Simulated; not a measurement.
AlB2-type AlB2, treated with r²SCAN-D4 (PAW).

Settings: plane-wave cutoff 560 eV, 24×24×18 k mesh (along the axes of the cell as run), Fermi–Dirac smearing 0.05 eV, scalar-relativistic PAW data made under PBE.

Equation-of-state points:

```json
[
 {"V (Å³/atom)": "8.024", "E − E_lowest (meV/atom)": "8.57"},
 {"V (Å³/atom)": "8.192", "E − E_lowest (meV/atom)": "2.08"},
 {"V (Å³/atom)": "8.359", "E − E_lowest (meV/atom)": "0.00"},
 {"V (Å³/atom)": "8.526", "E − E_lowest (meV/atom)": "1.94"},
 {"V (Å³/atom)": "8.693", "E − E_lowest (meV/atom)": "7.52"}
]
```

**Question.** Estimate the bulk modulus and its pressure derivative from these points.

**Answer.** V0 = 8.359 Å³/atom, B0 = 192 GPa, B′ = 3.9 (fit to the energies at full precision).

Shape and atoms are relaxed at each volume.

Measured, for comparison: bulk modulus 170 ± 1 GPa (300 K, not corrected to a static lattice, Al-deficient sample, Al0.89B2; as tabulated in Loa et al. (2002), arXiv:cond-mat/0206051). Computed (rounded) less measured: bulk modulus +13 %.

Note: the bulk modulus comes from volumes at which shape and atoms were relaxed.

Computed values are for the static lattice.

It cost about 9 core-minutes (a rough figure) of CPU time.
